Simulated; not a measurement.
Take CdSe in the zinc blende structure (space group F-43m, No. 216; a = 6.082 Å) as the base. Axes: x, y, z lie along the cube axes.

Calculations: unnamed code, PBEsol, PAW, cutoff 420 eV, spin-orbit coupling left out.

Strains are applied to the cell and any free atomic positions relax; under biaxial strain the out-of-plane vector relaxes too.

One change was made to it. Results:

```json
[
 {"quantity": "energy relative to the base (free energy F)", "base": "0 meV/atom", "after": "+2.3 meV/atom"},
 {"quantity": "pressure (mean of the normal stresses, compression positive)", "base": "0.00 GPa", "after": "-0.70 GPa"}
]
```

Which change produced these results?
A. biaxial strain +0.83 %, plane normal [111], relaxed out of plane
B. biaxial strain −0.83 %, plane normal [111], relaxed out of plane
C. biaxial strain +1.25 %, plane normal [111], relaxed out of plane

C, biaxial strain +1.25 %, plane normal [111], relaxed out of plane. For comparison, the energy relative to the base in the other runs: biaxial strain −0.83 %, plane normal [111], relaxed out of plane gives +1.1 meV/atom; biaxial strain +0.83 %, plane normal [111], relaxed out of plane gives +1.0 meV/atom.

No phonon test of stability was made.
